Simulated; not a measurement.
A 65-atom cell of Cu interstitial in zinc-blende InP, charge +1, off equilibrium (a step of a relaxation). Computed with PBE, PAW (plane waves to 420 eV). 2×2×2 shifted k-points, no spin polarisation. The relaxation began from host sites, with small random moves. Other starts of this defect can end lower.

```
65
Lattice="11.920 0.000 0.000 0.000 0.000 -11.920 0.000 11.920 0.000" Properties=species:S:1:pos:R:3 pbc="T T T"
In    -0.017     0.058    -0.005
In    -0.001     2.953    -3.034
In     2.990     3.026     0.037
In     3.009     0.008    -3.032
P      1.543     4.488    -1.511
P      1.499     1.447    -4.429
P      4.517     1.474    -1.524
P      4.467     4.474    -4.478
In     0.008     5.957    -0.004
In     0.002     8.949    -2.981
In     2.974     8.945     0.005
In     2.989     5.959    -2.982
P      1.469    10.423    -1.434
P      1.481     7.449    -4.469
P      4.473     7.458    -1.493
P      4.475    10.435    -4.476
In    -0.003     0.007    -5.965
In     0.007     2.982    -8.935
In     2.975     2.985    -5.965
In     2.986    -0.005    -8.944
P      1.482     4.472    -7.447
P      1.509     1.505   -10.485
P      4.474     1.498    -7.450
P      4.465     4.463   -10.430
In    -0.001     5.955    -5.968
In    -0.002     8.944    -8.932
In     2.976     8.935    -5.954
In     2.989     5.961    -8.943
P      1.488    10.433    -7.442
P      1.491     7.457   -10.435
P      4.472     7.452    -7.458
P      4.478    10.434   -10.432
In     5.956     0.004     0.007
In     5.959     2.986    -2.986
In     8.932     2.985     0.001
In     8.932     0.000    -2.976
P      7.444     4.477    -1.490
P      7.455     1.497    -4.473
P     10.433     1.502    -1.431
P     10.428     4.463    -4.476
In     5.963     5.969     0.000
In     5.951     8.941    -2.982
In     8.933     8.935    -0.002
In     8.932     5.957    -2.976
P      7.454    10.424    -1.485
P      7.449     7.444    -4.477
P     10.422     7.450    -1.486
P     10.430    10.423    -4.465
In     5.953    -0.002    -5.955
In     5.965     2.973    -8.942
In     8.936     2.985    -5.954
In     8.947    -0.001    -8.935
P      7.452     4.478    -7.454
P      7.452     1.482   -10.428
P     10.435     1.485    -7.456
P     10.428     4.462   -10.433
In     5.954     5.966    -5.959
In     5.956     8.941    -8.948
In     8.948     8.943    -5.960
In     8.939     5.951    -8.939
P      7.449    10.431    -7.459
P      7.442     7.451   -10.434
P     10.439     7.453    -7.450
P     10.424    10.434   -10.425
Cu     1.530     1.491    -1.535
```

### Question
Which atoms (counted from 1) feel the largest forces, and how much energy is released by the end of this relaxation?

### Answer

```csv
atom,Fx,Fy,Fz,size (eV/Å)
In1,-0.56,-1.09,0.83,1.48
In4,0.62,-1.03,0.03,1.20
In2,-0.65,0.82,-0.07,1.05
P39,-0.08,0.11,-0.71,0.73
In3,0.67,0.24,-0.01,0.71
```
Relaxation lowers the energy by 1.21 eV.
